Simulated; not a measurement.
SrPb3: uniaxial stress, 0.5 GPa tension along x

Take SrPb3 in the Cu3Au type structure (space group Pm-3m, No. 221; a = 4.942 Å; a cell from a computed database, its experimental status unchecked) as the base. Axes: x, y, z lie along the cube axes.

The change: uniaxial stress, 0.5 GPa tension along x, with the cell and atoms free to relax against it.

Calculations: unnamed code, PBEsol, PAW, cutoff 420 eV, spin-orbit coupling left out. k-mesh 10×10×10 (Γ-centred); smearing 0.05 eV (Fermi–Dirac).

| quantity | base | changed | shift |
|---|---|---|---|
| volume per atom | 30.18 Å³ | 30.31 Å³ | +0.13 Å³ |
| space group | Pm-3m (No. 221) | P4/mmm (No. 123) | – |
| shortest interatomic distance | 3.495 Å | 3.482 Å | -0.013 Å |
| energy relative to the base (free energy F) | 0 meV/atom | +0.6 meV/atom | +0.6 meV/atom |
| band gap | zero | zero | – |
| strain response (xx, yy, zz) (rough) | – | (+1.19, −0.38, −0.38) % | – |

Final structure:

```
SrPb3
1.0
    5.00086     0.00000     0.00000
    0.00000     4.92363     0.00000
    0.00000     0.00000     4.92363
Sr Pb
1 3
Cartesian
  0.00000   0.00000   0.00000
  0.00000   2.46182   2.46182
  2.50043   0.00000   2.46182
  2.50043   2.46182   0.00000
```

Without a gap, meshes like the base's 10×10×10 leave anisotropic stresses uncertain by several tenths of a GPa, and small strain energies with them. Beyond what the load breaks, stability against distortions was not tested.
